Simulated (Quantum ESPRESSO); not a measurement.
**Worked example: self-consistent single point of AlAs (F-43m, 2 atoms in the cell) in Quantum ESPRESSO**

Level of theory: PBE, PSlibrary PAW (PBE) pseudopotentials (plane waves; Quantum ESPRESSO 7.5).

Input:

```fortran
&CONTROL
   calculation = 'scf'
   prefix = 'alas'
   outdir = './out'
   pseudo_dir = './'
   tprnfor = .true.
   tstress = .true.
/
&SYSTEM
   ibrav = 0
   nat = 2
   ntyp = 2
   ecutwfc = 35
   ecutrho = 210
   occupations = 'smearing'
   smearing = 'fd'
   degauss = 0.000734986
/
&ELECTRONS
   conv_thr = 1.0d-10
   mixing_beta = 0.3
/
ATOMIC_SPECIES
Al    26.9815  Al.pbe-n-kjpaw_psl.1.0.0.UPF
As    74.9216  As.pbe-n-kjpaw_psl.1.0.0.UPF
ATOMIC_POSITIONS {crystal}
Al    0.0000000000    0.0000000000    0.0000000000
As    0.7500000000    0.7500000000    0.7500000000
K_POINTS {automatic}
5 5 5  0 0 0
CELL_PARAMETERS {bohr}
   0.0000000000     5.3628537691     5.3628537691
   5.3628537691     0.0000000000     5.3628537691
   5.3628537691     5.3628537691     0.0000000000
```

The program printed (abridged):

```
     file Al.pbe-n-kjpaw_psl.1.0.0.UPF: wavefunction(s)  3S 3P renormalized
     Message from routine setup:
     using ibrav=0 with symmetry is DISCOURAGED, use correct ibrav instead
     G-vector sticks info
     --------------------
     sticks:   dense  smooth     PW     G-vecs:    dense   smooth      PW
     Sum         847     559    163                15905     8609    1459

     bravais-lattice index     =            0
     lattice parameter (alat)  =       7.5842  a.u.
     unit-cell volume          =     308.4735 (a.u.)^3
     number of atoms/cell      =            2
     number of atomic types    =            2
     number of electrons       =         8.00
     number of Kohn-Sham states=            8
     kinetic-energy cutoff     =      35.0000  Ry
     charge density cutoff     =     210.0000  Ry
     scf convergence threshold =      1.0E-10
     mixing beta               =       0.3000
     number of iterations used =            8  plain     mixing
     Exchange-correlation= SLA  PW   PBX  PBC
                           (   1   4   3   4   0   0   0)

     crystal axes: (cart. coord. in units of alat)
               a(1) = (   0.000000   0.707107   0.707107 )
               a(2) = (   0.707107   0.000000   0.707107 )
               a(3) = (   0.707107   0.707107   0.000000 )

     reciprocal axes: (cart. coord. in units 2 pi/alat)
               b(1) = ( -0.707107  0.707107  0.707107 )
               b(2) = (  0.707107 -0.707107  0.707107 )
               b(3) = (  0.707107  0.707107 -0.707107 )

     ./Al.pbe-n-kjpaw_psl.1.0.0.UPF
     Pseudo is Projector augmented-wave + core cor, Zval =  3.0
     Shape of augmentation charge: PSQ
     Using radial grid of 1135 points,  6 beta functions with:
     Q(r) pseudized with 0 coefficients

     ./As.pbe-n-kjpaw_psl.1.0.0.UPF
     Pseudo is Projector augmented-wave + core cor, Zval =  5.0
     Shape of augmentation charge: PSQ
     Using radial grid of 1209 points,  4 beta functions with:
     Q(r) pseudized with 0 coefficients

     atomic species   valence    mass     pseudopotential
     Al                3.00    26.98150     Al( 1.00)
     As                5.00    74.92160     As( 1.00)

     24 Sym. Ops. (no inversion) found

   Cartesian axes

     site n.     atom                  positions (alat units)
         1        Al     tau(   1) = (   0.0000000   0.0000000   0.0000000  )
         2        As     tau(   2) = (   1.0606602   1.0606602   1.0606602  )

     number of k points=    10  Fermi-Dirac smearing, width (Ry)=  0.0007
                       cart. coord. in units 2pi/alat
        k(    1) = (   0.0000000   0.0000000   0.0000000), wk =   0.0160000
        k(    2) = (   0.1414214   0.1414214  -0.1414214), wk =   0.1280000
        k(    3) = (   0.2828427   0.2828427  -0.2828427), wk =   0.1280000
   [... 7 lines left out ...]

     Dense  grid:    15905 G-vectors     FFT dimensions: (  36,  36,  36)

     Smooth grid:     8609 G-vectors     FFT dimensions: (  30,  30,  30)

     Initial potential from superposition of free atoms

     starting charge       7.9975, renormalised to       8.0000

     Self-consistent Calculation

     iteration #  1     ecut=    35.00 Ry     beta= 0.30
     Davidson diagonalization with overlap
     ethr =  1.00E-02,  avg # of iterations =  4.2

     Threshold (ethr) on eigenvalues was too large:
     Diagonalizing with lowered threshold

     Davidson diagonalization with overlap
     ethr =  8.23E-04,  avg # of iterations =  1.0

     total energy              =    -215.56256814 Ry
     estimated scf accuracy    <       0.06656728 Ry

     iteration #  2     ecut=    35.00 Ry     beta= 0.30
     Davidson diagonalization with overlap
     ethr =  8.32E-04,  avg # of iterations =  1.0

     total energy              =    -215.56099603 Ry
     estimated scf accuracy    <       0.01983823 Ry

     iteration #  3     ecut=    35.00 Ry     beta= 0.30
     Davidson diagonalization with overlap
     ethr =  2.48E-04,  avg # of iterations =  1.3

     total energy              =    -215.56257223 Ry
     estimated scf accuracy    <       0.00214216 Ry

   [... 5 blocks of this kind left out ...]

     iteration #  9     ecut=    35.00 Ry     beta= 0.30
     Davidson diagonalization with overlap
     ethr =  3.93E-12,  avg # of iterations =  4.0

     total energy              =    -215.56269143 Ry
     estimated scf accuracy    <          4.8E-10 Ry

     iteration # 10     ecut=    35.00 Ry     beta= 0.30
     Davidson diagonalization with overlap
     ethr =  3.93E-12,  avg # of iterations =  1.0

     End of self-consistent calculation

          k = 0.0000 0.0000 0.0000 (  1067 PWs)   bands (ev):

    -7.0037   4.8160   4.8160   4.8160   6.8180   9.0822   9.0822   9.0822

          k = 0.1414 0.1414-0.1414 (  1077 PWs)   bands (ev):

    -6.6267   2.1959   4.4681   4.4681   7.5412   9.6245   9.6245  10.4678

   [... 8 blocks of this kind left out ...]

     the Fermi energy is     6.1850 ev

!    total energy              =    -215.56269143 Ry
     estimated scf accuracy    <          6.9E-11 Ry
     smearing contrib. (-TS)   =      -0.00000000 Ry
     internal energy E=F+TS    =    -215.56269143 Ry

     The total energy is F=E-TS. E is the sum of the following terms:
     one-electron contribution =       4.46865829 Ry
     hartree contribution      =       1.63147123 Ry
     xc contribution           =     -14.11435642 Ry
     ewald contribution        =     -16.77683167 Ry
     one-center paw contrib.   =    -190.77163286 Ry

     convergence has been achieved in  10 iterations

     Forces acting on atoms (cartesian axes, Ry/au):

     atom    1 type  1   force =     0.00000000    0.00000000    0.00000000
     atom    2 type  2   force =     0.00000000    0.00000000    0.00000000

     Total force =     0.000000     Total SCF correction =     0.000000

          total   stress  (Ry/bohr**3)                   (kbar)     P=       22.05
   0.00014992  -0.00000000  -0.00000000           22.05       -0.00       -0.00
  -0.00000000   0.00014992  -0.00000000           -0.00       22.05       -0.00
  -0.00000000   0.00000000   0.00014992           -0.00        0.00       22.05

   JOB DONE.
```

The run converged in 10 iterations.

The starting cell comes from a database of computed structures (which also holds hypothetical and non-ambient phases and stackings), without a prior relaxation at this level.
